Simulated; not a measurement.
## CsSnI3: biaxial strain +2.00 %, plane normal [111], relaxed out of plane

Base system: CsSnI₃ in the cubic perovskite structure (space group Pm-3m, No. 221; a = 6.2713 Å). Axes: x, y, z lie along the cube axes.

Now apply this change: biaxial strain +2.00 %, plane normal [111], relaxed out of plane (Cartesian); in-plane vectors clamped, the third vector and the atoms free.

Calculations: PBE/PAW, spin-orbit coupling left out. Settings: 6×6×6 k-points, 0.05 eV Fermi–Dirac smearing.

- Volume per atom: 50.38 Å³ (base 49.33 Å³)
- Space group: R-3m (No. 166) (base Pm-3m (No. 221))
- Energy relative to the base (free energy F): +1.7 meV/atom
- Pressure (mean of the normal stresses, compression positive): -0.21 GPa (base 0.11 GPa)
- Band gap: 0.50 eV (base 0.45 eV)
- Gap character: direct at T
- Electron mass: 0.058 mₑ out of plane, 0.21 mₑ in plane (at R)
- Hole mass: 0.058 mₑ (at R) (base 0.048 mₑ (at R))
- Valley order (the lowest conduction-band minima on the path, energy above the VBM, named in the base's zone): R along [111] 0.50 eV; M along [110] 0.94 eV (base R along ⟨111⟩ 0.45 eV)
- Out-of-plane strain: -1.83 %
- Ratio −ε⊥/ε∥: 0.91

Final structure (turned so that z lies along the plane normal):

```
CELL_PARAMETERS angstrom
      9.04636     0.00000     0.00000
      4.52318     7.83437     0.00000
      4.52318    -2.61146     3.55459
ATOMIC_POSITIONS crystal
  Cs 0.00000 0.00000 0.00000
  Sn 0.00000 0.50000 0.50000
  I  0.50000 0.00000 0.00000
  I  0.00000 0.50000 0.00000
  I  0.50000 0.50000 0.00000
```

Spin-orbit coupling, missing from the scalar runs, can matter with I. Effective masses come from finite differences of ±0.01 Å⁻¹. Stability against distortions was not tested. Many cubic perovskites are stable only at high temperature; tilts and polar distortions were not tested. Labels are those of the standard path for the cell's own space group.
